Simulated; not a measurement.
Step 4 of the relaxation of As interstitial started as a split pair with As in zinc-blende InAs, charge 0: positions (Å) and forces (eV/Å). Level of theory: PBE, PAW (plane waves to 420 eV). 2×2×2 shifted k-points, spin-polarised from a moment of 1 μB. The relaxation began from host sites, with small random moves. Other starts of this defect can end lower.

```
65
Lattice="12.3714 0.0000 0.0000 0.0000 0.0000 -12.3714 0.0000 12.3714 0.0000" Properties=species:S:1:pos:R:3:forces:R:3 pbc="T T T"
In    -0.0208     0.0156    -0.0356   -0.0163   -0.0122    0.0114
In    -0.1280     2.9942    -3.2784   -0.1115   -0.1064   -0.4801
In     3.2161     2.9982     0.1165    0.0122   -0.0331   -0.0367
In     3.0697    -0.0083    -3.1047    0.0296   -0.0131   -0.0050
As     1.5601     1.5198    -4.7002   -0.0242    0.0189    0.0061
As     4.6498     1.5352    -1.5838    0.0003   -0.0022    0.0163
As     4.6825     4.6124    -4.7188   -0.0371    0.0142    0.0258
In    -0.1201     6.2547     0.1054    0.0001   -0.0085   -0.0123
In     0.0193     9.2825    -3.1034   -0.0202    0.0075   -0.0065
In     3.1176     9.2573    -0.0362    0.0108    0.0190    0.0153
In     3.2182     6.2907    -3.2860    0.1461    0.1266   -0.5026
As     1.5457    10.8221    -1.5462    0.0091   -0.0046    0.0036
As     1.5302     7.7579    -4.7048    0.0172   -0.0042    0.0081
As     4.7216     7.8102    -1.6166    0.0028   -0.0007    0.0391
As     4.6416    10.8357    -4.6492   -0.0033    0.0007    0.0151
In    -0.0068    -0.0208    -6.2060   -0.0335    0.0022   -0.0059
In    -0.0036     3.0853    -9.2818   -0.0158   -0.0178    0.0013
In     3.0957     3.0823    -6.2304    0.0305   -0.0201   -0.0372
In     3.0894    -0.0286    -9.2647   -0.0164   -0.0032   -0.0070
As     1.5483     4.6350    -7.7546   -0.0023    0.0109    0.0062
As     1.5440     1.5062   -10.7979    0.0198   -0.0579    0.0396
As     4.6480     1.5297    -7.7519    0.0050    0.0003    0.0146
As     4.7064     4.6474   -10.7729    0.0297   -0.0097    0.0145
In    -0.0007     6.1915    -6.2337   -0.0332    0.0144   -0.0442
In     0.0057     9.2968    -9.2733    0.0011   -0.0019    0.0023
In     3.1033     9.2955    -6.2084    0.0355   -0.0133   -0.0013
In     3.0961     6.1880    -9.2851    0.0181    0.0099    0.0060
As     1.5452    10.8185    -7.7266   -0.0012    0.0097   -0.0060
As     1.5458     7.7570   -10.8082    0.0011    0.0616    0.0222
As     4.6476     7.7434    -7.7462   -0.0189   -0.0228   -0.0092
As     4.6309    10.8192   -10.8305   -0.0084   -0.0207   -0.0253
In     6.1823    -0.0049     0.0024   -0.0039    0.0040   -0.0049
In     6.1988     3.1094    -3.1043    0.0101   -0.0260   -0.0134
In     9.2859     3.0628    -0.0264   -0.0140   -0.0146    0.0112
In     9.2321    -0.0503    -3.1112   -0.0115   -0.0113   -0.0381
As     7.7325     4.6380    -1.5441    0.0057    0.0013    0.0025
As     7.7268     1.5371    -4.6494   -0.0067    0.0171    0.0106
As    10.7528     1.4760    -1.6113   -0.0176   -0.0064    0.0414
As    10.7806     4.6693    -4.7175    0.0359   -0.0324    0.0242
In     6.1759     6.2123    -0.0311    0.0259    0.0251    0.0147
In     6.2383     9.3356    -3.1110    0.0238    0.0331   -0.0574
In     9.2883     9.2742     0.0028    0.0074   -0.0028    0.0026
In     9.2640     6.1728    -3.1036   -0.0174    0.0129   -0.0154
As     7.7401    10.8237    -1.5297   -0.0095    0.0072    0.0355
As     7.7376     7.7426    -4.6496   -0.0025   -0.0238   -0.0016
As    10.8210     7.7314    -1.5793   -0.0091    0.0218   -0.0085
As    10.8219    10.8140    -4.6456    0.0191   -0.0032    0.0022
In     6.1840     0.0011    -6.1931   -0.0108    0.0039   -0.0317
In     6.2194     3.0873    -9.2512    0.0200   -0.0091    0.0035
In     9.2617     3.0765    -6.2126    0.0133   -0.0337    0.0064
In     9.2752    -0.0124    -9.2939   -0.0101   -0.0104    0.0035
As     7.7336     4.6378    -7.7168   -0.0036   -0.0062   -0.0095
As     7.7307     1.5414   -10.8270    0.0143    0.0100   -0.0129
As    10.8183     1.5305    -7.7427    0.0161    0.0119   -0.0155
As    10.7572     4.6233   -10.7679   -0.0354    0.0209    0.0048
In     6.2038     6.1970    -6.2137   -0.0022    0.0549    0.0036
In     6.1909     9.2862    -9.2950    0.0203    0.0134    0.0057
In     9.2838     9.2767    -6.1915    0.0054   -0.0104   -0.0376
In     9.2439     6.1894    -9.2516   -0.0074   -0.0014    0.0008
As     7.7330    10.8232    -7.7343   -0.0008   -0.0035   -0.0087
As     7.7351     7.7321   -10.8281   -0.0307   -0.0122   -0.0225
As    10.8158     7.7448    -7.7527    0.0079    0.0101    0.0123
As    10.8358    10.8270   -10.8330   -0.0006    0.0170   -0.0125
As     0.6913     3.8104    -1.0163    0.0628    0.0513    0.5182
As     2.4698     5.4871    -1.0060   -0.1212   -0.0521    0.5185
```

The cell's energy here lies 0.054 eV above the relaxed end, reached after 7 steps.
